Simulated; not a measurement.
**LiF, response to strain**

The parent structure is LiF in the rock salt structure (space group Fm-3m, No. 225; a = 4.008 Å).

Strains are applied to the cell and any free atomic positions relax.

Computed with PBEsol, PAW, 420 eV (without spin-orbit coupling).

Notes on the quantities. energy relative to the base: free energy F.

| case | energy relative to the base | volume per atom | band gap |
|---|---|---|---|
| base | 0 meV/atom | 8.05 Å³ | 9.05 eV |
| isotropic strain −3.00 % | … | 7.34 Å³ | 9.92 eV |
| isotropic strain −2.50 % | +11 meV/atom | 7.46 Å³ | 9.76 eV |
| isotropic strain −1.00 % | +1.7 meV/atom | 7.81 Å³ | 9.32 eV |
| isotropic strain −0.50 % | … | 7.93 Å³ | 9.18 eV |
| isotropic strain +1.00 % | +1.6 meV/atom | 8.29 Å³ | 8.79 eV |
| isotropic strain +1.50 % | +3.5 meV/atom | 8.41 Å³ | 8.66 eV |
| isotropic strain +2.00 % | +6.1 meV/atom | 8.54 Å³ | 8.54 eV |
| isotropic strain +2.50 % | +9.4 meV/atom | 8.67 Å³ | 8.42 eV |
| isotropic strain +3.00 % | +13 meV/atom | 8.79 Å³ | 8.30 eV |

Q: Complete the table.

A: 
- isotropic strain −3.00 %, energy relative to the base: +16 meV/atom
- isotropic strain −0.50 %, energy relative to the base: +0.4 meV/atom

No phonon test of stability was made.
